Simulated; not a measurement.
# Zr_Ga in spinel ZnGa2O4

Method: PBE, PAW (plane waves to 420 eV). The supercell holds 56 host sites (1×1×1 repeats of the unit cell), with a 2×2×2 Γ-centred k-point sampling for the final energies. Site at the start: the Ga site. Energies of charged states are corrected for periodic images (point charge plus alignment at distant sites). Dielectric constants: PBE linear response of the host. Finite-size and sampling errors can reach tenths of an eV here.  Spin–orbit coupling is left out. Each state is the lowest found from its start.

```
charge         moment (μB)  point group  largest move off a lattice site (Å)  image correction with alignment (eV)
------  ------------------  -----------  -----------------------------------  ------------------------------------
+1      not spin-polarised          D3d                                 0.08                                  0.45
0*                quenched          D3d                                 0.08                                     –
−1*     not spin-polarised          D3d                                 0.09                                     –
```

* At this level the carrier isn't localised at the defect: at charge 0 electrons occupy the conduction band; at charge −1 electrons occupy the conduction band. Such a state is shallow or no state of the defect, and this cell gives it no level.

Point groups are those of the whole cell at tolerances of 0.03 and 0.1 Å ("near" where only the looser one holds); none is given for unsettled states.

Starting moments that weren't kept: charge 0 began with 1 μB and ended with 0.0.

Flagged in the runs: a doubtful potential alignment, a host whose relaxation on this sampling wasn't shown to rest.

All states together cost around 60 core-minutes (rough).
